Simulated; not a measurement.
Given:

```
CELL_PARAMETERS angstrom
      6.35542     0.00000     0.00000
      3.17771     6.08895    -0.11689
      3.17771    -0.51902     1.75971
ATOMIC_POSITIONS crystal
  Sn 0.00000 0.00000 0.00000
  S  0.41209 0.25457 0.25457
  S  0.58791 0.74543 0.74543
```

The cell was relaxed by PBE-D3(BJ).

Transport runs along the normal of the first two printed cell vectors, the (111) plane of the conventional cell.

The gap is the functional's own. No spin-orbit coupling. Mid-gap values are those at the computed energy nearest the middle.

State the band gap and the smallest decay constant κ at mid-gap according to r2SCAN.

Gap 1.53 eV on a 18×18×18 mesh; κ = 0.181 1/Å, at the zone centre.
